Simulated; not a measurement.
Consider TaAs (space group I4_1md, No. 109; a = 3.442 Å, c = 11.714 Å).

The other end (x = 1) is TaN (space group I4_1md, No. 109; a hypothetical phase, not in the database extracts checked): 10.78 Å³/atom, gap 0.79 eV; this end may not be an ambient phase.

Level of theory: r2SCAN, no SOC, earlier PAW set.

Base values:

```
Quantity                        Result
-----------------------------  -------
Shortest interatomic distance  2.609 Å
```

Now apply this change: a fraction x = 0.667 of the As sites is given to N, ordered in a cell of 12 atoms (starting symmetry Fdd2) and fully relaxed.

Tabulated Pauling electronegativity and covalent radius: As 2.18, 1.19 Å; N 3.04, 0.71 Å.

Starting cell:

```xyz
12
Lattice="-3.1235 3.1235 0.0000 -1.5617 1.5617 -5.3156 -6.2470 -3.1235 0.0000" Properties=species:S:1:pos:R:3 pbc="T T T"
Ta    -3.1235     3.1235    -0.0076
Ta    -6.2470     0.0000    -0.0076
Ta    -3.1235     0.0000    -0.0076
Ta    -7.8087     0.0000    -2.6654
Ta    -4.6852     0.0000    -2.6654
Ta    -4.6852     3.1235    -2.6654
As    -7.8087    -1.5617    -0.8854
N     -4.6852    -1.5617    -0.8854
N     -4.6852     1.5617    -0.8854
N     -6.2470    -1.5617    -3.5432
As    -6.2470     1.5617    -3.5432
N     -3.1235     1.5617    -3.5432
```

### Question
What happens to the mixing energy?

### Answer
The mixing energy is +0.47 eV/atom (to 0.01 eV only: unlike meshes or grids) (against an end that may be hypothetical).

### Question
Estimate the effect on the shortest interatomic distance.

### Answer
The shortest interatomic distance drops by 0.389 Å (2.609 Å → 2.220 Å).

Each cell is one ordered arrangement of few atoms, which overstates ordering effects compared with a random alloy. With Ta present, leaving out spin-orbit coupling can change the band edges. Whether these cells are dynamically stable was not tested. The final runs are not spin-polarised. TaAs itself is a (Weyl) semimetal.
